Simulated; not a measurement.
System: NiAs-type NiAs. Method: RPBE (PAW).

Settings: plane-wave cutoff 520 eV, 18×18×12 k mesh (along the axes of the cell as run), Fermi–Dirac smearing 0.05 eV, no spin polarisation, scalar-relativistic PAW data made under PBE.

Results at a series of volumes:

```csv
V (Å³/atom),E − E_lowest (meV/atom),P (GPa)
14.291,9.89,5.53
14.589,2.38,2.61
14.887,0.00,0.01
15.184,2.18,-2.31
15.482,8.43,-4.37
```

**Question.** Estimate the bulk modulus from the pressures at 14.589 and 15.184 Å³/atom, and compare it with a fit to all energies.

**Answer.** B = −V dP/dV. Between V = 14.589 and 15.184 Å³/atom, dP/dV = (-2.31 − (2.61))/(15.184 − 14.589) = -8.27 GPa per Å³/atom; at the midpoint 14.886 Å³/atom this gives B ≈ 123 GPa. The third-order Birch–Murnaghan fit gives V0 = 14.887 Å³/atom, B0 = 123 GPa, B′ = 4.8, which lies within 1 % of that estimate.

Shape and atoms are relaxed at each volume.

Note: the bulk modulus comes from volumes at which shape and atoms were relaxed.

The computed numbers hold no vibrational or temperature effects.
